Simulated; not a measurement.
A calculation on L1₀ (CuAu-type) FePd (two-atom tetragonal cell) returned lattice constant a 2.708 Å, lattice parameter c 3.705 Å, magnetic moment on the Fe site 3.44 μB.

Problem. Which level of theory produced these numbers?
A) B3LYP (VWN-RPA form)
B) PBE0
C) PBE0-D3(BJ)
D) PBEsol-D3(BJ)

Solution. C, PBE0-D3(BJ)

The others give: PBEsol-D3(BJ) 2.640 Å, 3.677 Å, 2.88 μB; PBE0 2.753 Å, 3.738 Å, 3.50 μB; B3LYP (VWN-RPA form) 2.782 Å, 3.796 Å, 3.40 μB.

Unless a cell is named, each level is at its own relaxed cell (B3LYP (VWN-RPA form) 14.69, PBE0 14.17, PBE0-D3(BJ) 13.58, PBEsol-D3(BJ) 12.82 Å³/atom).

Spin-polarised runs: PBEsol-D3(BJ) (parallel moments), PBE0 (parallel moments), B3LYP (VWN-RPA form) (parallel moments), PBE0-D3(BJ) (parallel moments).

The program's density-functional and Hartree–Fock values are scalar-relativistic unless marked +SOC, with PAW data made under PBE.
